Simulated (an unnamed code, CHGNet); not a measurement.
Ladder of methods for the formation enthalpy of fluorite CoSi2

Reference value: -0.362 ± 0.01 eV/atom (measured, 298 K, copied from a table, unchecked, not corrected to a static lattice; as tabulated in Wang et al. (2021), doi:10.1038/s41598-021-94550-5).

Problem. What do CHGNet 0.3.0, LDA, PBE, PBE-D4, rVV10, r²SCAN-D4, B3LYP (VWN-RPA form), r²SCANh give, and how far is each from the reference?

Solution. 
```tsv
level (code)	value (eV/atom)	difference (eV/atom)
CHGNet 0.3.0	-0.543	-0.181
LDA (unnamed code)	-0.621	-0.259
PBE (unnamed code)	-0.468	-0.106
PBE-D4 (unnamed code)	-0.569	-0.207
rVV10 (unnamed code)	-0.353	+0.009
r²SCAN-D4 (unnamed code)	-0.447	-0.085
B3LYP (VWN-RPA form) (unnamed code)	-0.171	+0.191
r²SCANh (unnamed code)	-0.379	-0.017
```

Once the reference is moved by up to 0.100 eV/atom (a margin picked here for doubts on the reference and the settings, and for temperature and zero-point motion) and values within 0.010 eV/atom count as equal, the nearest can be rVV10 (+0.009 eV/atom), r²SCANh (-0.017 eV/atom), r²SCAN-D4 (-0.085 eV/atom), PBE (-0.106 eV/atom) or B3LYP (VWN-RPA form) (+0.191 eV/atom). Within the reference's own bar: rVV10.

The measured value isn't corrected to a static lattice, so vibrations enter the comparison.  CHGNet 0.3.0: the energies of CHGNet 0.3.0 can hold anion corrections fitted to measured formation enthalpies. B3LYP (VWN-RPA form), r²SCANh: CoSi2 was run without spin polarisation, so a magnetic state of it can have been missed; the hcp cobalt reference was run ferromagnetic. Each level is taken at its own relaxed cell. Cutoffs differ between the levels. The unnamed code's density-functional and Hartree–Fock values are scalar-relativistic unless marked +SOC, with PAW data made under PBE.

Machine-learned potentials (CHGNet 0.3.0) are trained on DFT data: a solid inside that data is no test of them.

Differences are worked out from the printed values.

The unnamed code is an electronic-structure program.
